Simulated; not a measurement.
Impurities on the W site of bcc W. The bounds on chemical potentials count only the phases computed here; "not settled" covers levels within 0.1 eV of a band edge and carriers that are partly localised.

Level of theory: PBE, PAW (plane waves to 420 eV). Cell and caveats: 54-site cell; 4×4×4 shifted k-points; no spin–orbit coupling; no Hubbard U; finite-size errors of tenths of an eV; the relaxation kept the symmetry of the starting site.

```tsv
impurity	neighbours in the neutral state (Å)	moment (μB)	E_f of the neutral state (eV; limit and bounding phases)
Zn	W 2.78, W 2.78, W 2.78, W 2.78, W 2.78, W 2.78, W 2.78, W 2.78 (the shell may go on)	not spin-polarised	0.94 (elements)
Si	W 2.76, W 2.76, W 2.76, W 2.76, W 2.76, W 2.76, W 2.76, W 2.76 (the shell may go on)	not spin-polarised	0.85 (tetragonal WSi2)
Cu	W 2.77, W 2.77, W 2.77, W 2.77, W 2.77, W 2.77, W 2.77, W 2.77 (the shell may go on)	not spin-polarised	1.26 (elements)
S	W 2.74, W 2.74, W 2.74, W 2.74, W 2.74, W 2.74, W 2.74, W 2.74 (the shell may go on)	not spin-polarised	3.50 (bulk 2H WS2)
Mo	W 2.76, W 2.76, W 2.76, W 2.76, W 2.76, W 2.76, W 2.76, W 2.76 (the shell may go on)	not spin-polarised	-0.01 (elements)
```
